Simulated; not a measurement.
A run: Be with a change (tensor shear ε_xz = +1.14 %); the program, PBE, PAW, cutoff 420 eV, no SOC.

Input:

Input:
```yaml
crystal:
  lattice:
    - [2.2627380607, 0, 0.0257952139]
    - [-1.1313690303, 1.9595886427, -0.0128976069]
    - [0.040657049, 0, 3.566407809]
  atoms:
    - { symbol: Be, position: [0.6666666667, 0.3333333333, 0.75] }
    - { symbol: Be, position: [0.3333333333, 0.6666666667, 0.25] }
basis: { ecutwfc: 420, ecutrho_ratio: 4, xc_grid: 2, fft_grid_basis: typed }
kpoints: { mp_grid: { grid: [29, 29, 16] } }
hamiltonian:
  xc: pbe
  dispersion: none
  pseudopotentials: { kind: paw }
scf: { occupations: { method: fermi_dirac, width: 0.1 }, convergence: { dr2_threshold: 0.0000000002 } }
relax: { f_tol: 0.005, max_steps: 50 }
output: { forces: true, stress: true }
checkpoint: { write: state.ck, write_every: 1000 }
```

Output (explanatory and most iteration lines left out):

```
Relaxation: its limit of steps is 50 (relax.max_steps)
Pseudopotential: Be, paw, valence charge 2
Crystal: 2 atoms, lattice volume = 15.812 Å³
Basis set: ecut = 420 eV, 309 PW (Γ), exchange–correlation on 32×32×48 points (8 copies of the dense FFT grid, shifted against one another)
Bands: 6, of which v1, the nominal top of the filled ones, is band 2 counted from 1 (1 counted from 0)
Symmetry: 4 space group operations
Space group: C2/c (ITA 15), of the structure as read, at distance tolerance 2.5e-5 Å
k-points: 3495 of 13456
Functional: x = pbe(κ = 0.804, μ = 0.2195149727645171), c = pbe(β = 0.06672455060314922)
SCF iter   1: F=—  HF=-185.526300 eV  |F-HF|=—  |Δ(HF+E_count)|=         —  Δρ=1.26e-3  dr2=1.74e-4  ethr=1.77e-3  ⟨swp⟩=5.4  Hψ=181548  notcnv=0
SCF iter   2: F=—  HF=-185.526315 eV  |F-HF|=—  |Δ(HF+E_count)|=   1.53e-5  Δρ=7.81e-4  dr2=6.94e-5  ethr=4.34e-6  ⟨swp⟩=1.3  Hψ=49940  notcnv=0
SCF 1 converged in 6 iterations: F = -185.526359 eV  dr2 = 5.43e-14
relax step   1: F+E_penalty+E_count = -185.52635949 eV  Δ(F+E_penalty+E_count) = +0.000e0 eV  max|allowed force component| = 4.906e-3 eV/Å  Δτ_max = 0.0000 Å  (6 SCF iters, accepted)
SCF converged after 6 iterations
Free energy (F): -185.526359 eV
Internal energy: -185.522431 eV  (E = F + TS)
E sigma→0 (E₀):  -185.524395 eV
Entropy (-TS):   -0.003928 eV (-1.964 meV/atom)
Fermi energy:    8.214971 eV
--- Forces (eV/Å), atoms counted from 1 ---
  atom   1  Be    -0.00000000    -0.00490568    -0.00000000
  atom   2  Be     0.00000000     0.00490568     0.00000000
--- Stress (GPa, compression-positive) ---
       -0.014999       0.000000      -3.784116
        0.000000      -0.024353       0.000000
       -3.784116       0.000000       0.166430
  P = ⅓ Tr σ = 0.0424 GPa (0.424 kbar)
--- Relaxed structure (1 steps of the walk, 1 accepted, 0 SCFs on fresh bases) ---
  atoms:
    - { symbol: Be, position: [0.6666666666499999, 0.33333333329999987, 0.7499999999999998] }
    - { symbol: Be, position: [0.33333333334999987, 0.6666666666999997, 0.24999999999999994] }
```

The cells carry an imposed strain or load. No phonon test of stability was made. The cell was made from Be in the hcp (Mg type) structure (space group P6_3/mmc, No. 194) by this change: tensor shear ε_xz = +1.14 %.
